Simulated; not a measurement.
The parent structure is InAs in the zinc blende structure (space group F-43m, No. 216; a = 6.186 Å). Axes: x, y, z lie along the cube axes.

All numbers come from plane-wave PAW DFT at the PBE level (unnamed code 420 eV), no spin-orbit coupling.

Now apply this change: biaxial strain +0.42 %, plane normal [111], relaxed out of plane (Cartesian); in-plane vectors clamped, the third vector and the atoms free.

Estimate the effect on the valley order and energy relative to the base.

The valley order (the lowest conduction-band minima on the path, energy above the VBM, named in the base's zone) comes out as Γ 0.02 eV; L along [111] 0.75 eV; L along [1-1-1] 0.81 eV; the energy grows by 0.3 meV/atom.

Stability against distortions was not tested. All final runs are without spin polarisation.
